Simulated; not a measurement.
Consider interstitial Cu in alpha quartz, charge state +1. The step: Cu moves alone to another site; the atom moves 1.86 Å along (0.05, 0.09, 0.33) of the unit cell; the moving atom starts with neighbours 2 O at 1.91 Å and ends with 2 O at 1.91 Å. A PBE band (plane-wave PAW, the Γ point alone, 243 host sites, 73 SCF runs with any check of the saddle's order, static, no finite-size correction) gives a forward barrier of 0.087 eV. The saddle point's order was not checked. The charge state is imposed; whether it is stable for some Fermi level was not computed. Sites that were not tried may lie lower.

Single points at the band's start and saddle point can refine it. Rough cost of one point, in units of the band's mean SCF on the same machine:

```json
[
 {"Level": "PBE, a 2×2×2 k-point mesh shifted by half a step along c", "Cost of one point": "about 10"},
 {"Level": "r2SCAN at 500 eV, the Γ point alone", "Cost of one point": "about 2"},
 {"Level": "HSE06, Γ point alone", "Cost of one point": "about 30"}
]
```

Problem. Which of these move the barrier by more than 0.1 eV, and how far does each move it?

Solution. Not one does. PBE, a 2×2×2 k-point mesh shifted by half a step along c: 0.00 eV; r2SCAN at 500 eV, the Γ point alone: -0.02 eV; HSE06, Γ point alone: -0.07 eV. Each functional is compared with PBE at the same k-points.

The program is an electronic-structure code.
